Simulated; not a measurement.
**F on the 1x1 (101) surface of tetragonal HfO2 (a metastable polymorph) (cut with top plane O), one in a 2x1 cell, started at the site 'bridge O-O (span 4.0 Å)'**

Host crystal: tetragonal HfO2, with a band gap (PBE, scalar-relativistic without spin-orbit coupling).

The numbers are results of r2SCAN, at the PBE geometry (plane waves to 500 eV, PAW), not measurements.

Set-up: 37 atoms, 7.6 Å thick at the start under the adsorbate (thin: gaps and levels are the slab's own); mesh 3x3x1; 0.01 eV smearing; dipole correction on; single point; no symmetry held, on the structure that PBE left; spin-polarised, ending with about 1.0 μB a cell; orders that need a larger cell were not tried, no spin-orbit, no U, no dispersion correction. The program's check for a lower electronic state was not made. At the end it is bonded to Hf. In PBE it is, or lies within 0.03 eV of, the lowest of the starts that converged; the order may differ at this level.

| Quantity | Result |
|---|---|
| energy of the end state, in which the adsorbate broke or entered a bond of the host, against ½ F2(g) at the same level | -53.0 kcal/mol |
| change of the step from the bottom to the top vacuum level, against the clean slab | 0.66 eV |
| height of the binding atom over the mean of the host atoms within 0.3 Å of the top one | 1.310 Å |
| magnetic moment of the cell | 1.00 μB |
| caution | the clean host was not checked against rearrangement in a larger or rattled cell |
| note | in the relaxation the adsorbate left its starting site by 0.9 Å |

A negative adsorption energy means that the adsorbate is more stable on the surface than in its reference.
